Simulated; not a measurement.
Consider CaC2 (space group C2/m, No. 12; a cell from a computed database, its experimental status unchecked).

```yaml
crystal:
  lattice:
    - [3.53412, -1.88850, 0.00000]
    - [3.53412, 1.88850, 0.00000]
    - [-2.13348, 0.00000, 7.03076]
  atoms:
    - { symbol: Ca, position: [0.79929, 0.79929, 0.75340] }
    - { symbol: Ca, position: [0.20071, 0.20071, 0.24660] }
    - { symbol: C, position: [0.08023, 0.08023, 0.56545] }
    - { symbol: C, position: [0.91977, 0.91977, 0.43455] }
    - { symbol: C, position: [0.45085, 0.45085, 0.05896] }
    - { symbol: C, position: [0.54915, 0.54915, 0.94104] }
```

Cartesian axes are those of the cell as printed.

It is then changed as follows: tensor shear ε_xz = +1.81 % (engineering shear γ = 0.0362), atoms relaxed at fixed cell.

Levels (PAW): PBEsol (420 eV, scalar-relativistic without spin-orbit coupling); r2SCAN (500 eV, no spin-orbit coupling); HSE06 (420 eV, no spin-orbit coupling).

One geometry, relaxed with PBEsol, under each level:

```csv
level,band gap,lowest conduction level above the VBM at special points,pressure
PBEsol,2.07 eV,L₂ 2.07 eV; Γ 2.87 eV; V₂ 3.09 eV; A 3.48 eV,0.21 GPa
r2SCAN,2.53 eV,L₂ 2.53 eV; Γ 3.34 eV; V₂ 3.55 eV; A 3.95 eV,1.39 GPa
HSE06,[?],[?],–
```

Give the withheld HSE06 results.


- HSE06, band gap: 3.42 eV
- HSE06, lowest conduction level above the VBM at special points: L₂ 3.42 eV; Γ 4.33 eV; V₂ 4.49 eV

Single points use the geometry relaxed with PBEsol. Their cutoffs differ, which shifts pressures a little. HSE06 was sampled on its mesh, a few special points and the semilocal edge points, so its gap is an upper bound. The cells carry an imposed strain or load. Whether these cells are dynamically stable was not tested.
